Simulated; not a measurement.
Results of PBEsol+SOC (plane waves, PAW) for YOBr (P4/nmm, No. 129, 6 atoms in the cell; start mp-768906).

Run with plane-wave cutoff 520 eV, 10×10×4 k mesh (along the axes of the cell as run), Fermi–Dirac smearing 0.01 eV, PAW data made under PBE.

Cell (relaxed with PBE-D3(BJ)):

```
CELL_PARAMETERS angstrom
      3.83210     0.00000     0.00000
      0.00000     3.83210     0.00000
      0.00000     0.00000     8.19453
ATOMIC_POSITIONS crystal
  Y  0.00000 0.50000 0.13809
  Y  0.50000 0.00000 0.86191
  Br 0.00000 0.50000 0.66252
  Br 0.50000 0.00000 0.33748
  O  0.00000 0.00000 0.00000
  O  0.50000 0.50000 0.00000
```

### Question
What does this level give for the band gap?

### Answer

- band gap = 4.16 eV (direct)

Note: cell and atoms aren't relaxed at this level (largest force component 0.27 eV/Å, pressure -1.6 GPa).

The computed numbers hold no vibrational or temperature effects.

A start named mp-… is a Materials Project structure, which need not be a measured phase.
